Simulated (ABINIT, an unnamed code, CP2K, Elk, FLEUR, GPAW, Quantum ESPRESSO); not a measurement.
**One structure in several programs: GaCuSeS (I2_12_12_1, 8 atoms in the cell)**

Self-consistent single point.

```yaml
crystal:
  lattice:
    - [-2.73550, 2.73909, 5.43389]
    - [2.73550, -2.73909, 5.43389]
    - [2.73550, 2.73909, -5.43389]
  atoms:
    - { symbol: Ga, position: [0.13037, 0.88037, 0.25000] }
    - { symbol: Ga, position: [0.36963, 0.61963, 0.75000] }
    - { symbol: Cu, position: [0.63620, 0.38620, 0.25000] }
    - { symbol: Cu, position: [0.86380, 0.11380, 0.75000] }
    - { symbol: Se, position: [0.25000, 0.49201, 0.24201] }
    - { symbol: Se, position: [0.75000, 0.00799, 0.25799] }
    - { symbol: S, position: [0.49942, 0.25000, 0.74942] }
    - { symbol: S, position: [0.00058, 0.75000, 0.75058] }
```

All programs got the same cell, k-point mesh and kind of occupations (in the unnamed code's words: kpoints.mp_grid.grid = 3 3 3; scf.occupations.method = fermi_dirac; scf.occupations.width = 0.02 eV); potentials, basis and cutoffs are each program's usual ones.

```
code                                                                                                          model  pressure (GPa)  largest force (eV/Å)  gap on the mesh (eV)  k-points           cutoff
----------------  -------------------------------------------------------------------------------------------------  --------------  --------------------  --------------------  --------  ---------------
unnamed                                                                             PBEsol, PAW files made with PBE           -2.03                 0.112                 0.352         8           420 eV
GPAW                                                          PBEsol, GPAW PAW datasets PBEsol (made by gpaw-setup)           -1.07                 0.169                 0.381         8           800 eV
Quantum ESPRESSO                              PBEsol, PseudoDojo standard norm-conserving (PBESOL) pseudopotentials           -2.00                 0.133                 0.332         8            95 Ry
FLEUR                                               PBEsol, all-electron FLAPW (FLEUR), scalar-relativistic valence               –                     –                 0.347         8  Kmax 4.6 1/bohr
Elk               PBEsol, all-electron FP-LAPW, Elk's shipped species files, APW+lo basis with extra local orbitals               –                     –                 0.348         9       rgkmax 7.5
ABINIT                                                           PBEsol, PAW (JTH v2.0 PBE PAW, files made for PBE)           -1.92                 0.106                 0.352         8            60 Ry
CP2K                                     PBEsol, GPW, DZVP-MOLOPT-SR-GTH basis, GTH-PBE potentials (GTH_POTENTIALS)           -0.69                 0.140                 0.296        14      grid 600 Ry
```

Size of the force on each atom (eV/Å): Sizes of forces hide their directions.

| code | Ga1 | Ga2 | Cu3 | Cu4 | Se5 | Se6 | S7 | S8 |
|---|---|---|---|---|---|---|---|---|
| unnamed code | 0.057 | 0.057 | 0.092 | 0.092 | 0.112 | 0.112 | 0.092 | 0.092 |
| GPAW | 0.117 | 0.117 | 0.076 | 0.076 | 0.149 | 0.149 | 0.169 | 0.169 |
| Quantum ESPRESSO | 0.052 | 0.052 | 0.088 | 0.088 | 0.133 | 0.133 | 0.121 | 0.121 |
| ABINIT | 0.058 | 0.058 | 0.106 | 0.106 | 0.105 | 0.105 | 0.092 | 0.092 |
| CP2K | 0.008 | 0.008 | 0.133 | 0.133 | 0.140 | 0.140 | 0.080 | 0.080 |

A dash marks a value that a program does not give, or that is left out as unsure.

Gaps are read on the mesh.

The spread over the programs that give each value: pressure within 1.34 GPa; largest force within 0.063 eV/Å; gap on the mesh within 0.085 eV.

The starting cell comes from a database of computed structures (which also holds hypothetical and non-ambient phases and stackings), without a prior relaxation at this level.

Question: Why do the programs differ, and what cannot be compared?

Answer: Differences of this kind can come from the potentials, where these differ, and from what each basis and cutoff leave unconverged. The valence holds different numbers of electrons (unnamed code 108, GPAW 52, Quantum ESPRESSO 108, FLEUR 92, ABINIT 88, CP2K 72). The zero of total energies and Fermi levels follows the potentials and each program's conventions, so they are not compared here. CP2K uses small atom-centred bases, whose incompleteness enters pressures, forces and empty levels differently from a plane-wave cutoff. FLEUR and Elk treat all electrons, but the usual bases taken here (sphere radii, linearisation, local orbitals, empty states) were not tested for convergence, so the values are no reference for the others. The unnamed code's pressure is given at a fixed set of plane waves, as the other plane-wave codes print theirs; with its correction for the finite basis it is -1.98 GPa. The programs reduce the same mesh by symmetry to different extents, which changes the work and not the result. In the pressure, CP2K (by 1.27) lies more than 1 GPa from the median of the plane-wave programs.

Left out of this page: SIESTA (unsound by tests on forces, stress, charge or solver warnings).

Keys are those of the unnamed code.
